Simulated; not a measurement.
Faces of hcp Zr in 1x1 cells, as slabs relaxed from ideal cuts; for each face the lowest of the symmetric, stoichiometric cuts and spin starts that were computed. The slabs keep the symmetry of their cuts; real faces may buckle, or reconstruct in larger cells. No spin-orbit coupling, no Hubbard U.

Method: PBE (plane waves to 420 eV, PAW).

```tsv
face	cell area (Å²)	outermost plane spacing of the ideal cut (Å)	γ unrelaxed (J/m²)	γ relaxed (J/m²)	work function, top face (eV)
(0001)	9.05	2.59	1.67	1.59	4.19
(10-10)	16.71	0.93	1.69	1.67	3.78
(10-11)	19.00	0.41	1.65	1.59	[?]
(10-12)	24.63	1.27	1.84	1.76	3.43
(11-20)	28.95	1.62	1.77	1.68	3.17
(11-21)	30.33	0.77	1.90	1.74	3.40
(11-22)	34.14	1.37	1.84	[?]	3.55
(20-21)	34.63	0.23	1.71	1.65	3.76
(21-30)	44.22	0.35	1.78	1.70	3.34
(21-31)	45.13	0.17	1.83	1.69	3.37
(21-32)	47.78	0.33	1.86	1.71	[?]
```

Problem. Fill in the missing entries.

Solution. 
- (10-11), work function, top face (eV): 3.85
- (11-22), γ relaxed (J/m²): 1.73
- (21-32), work function, top face (eV): 3.52
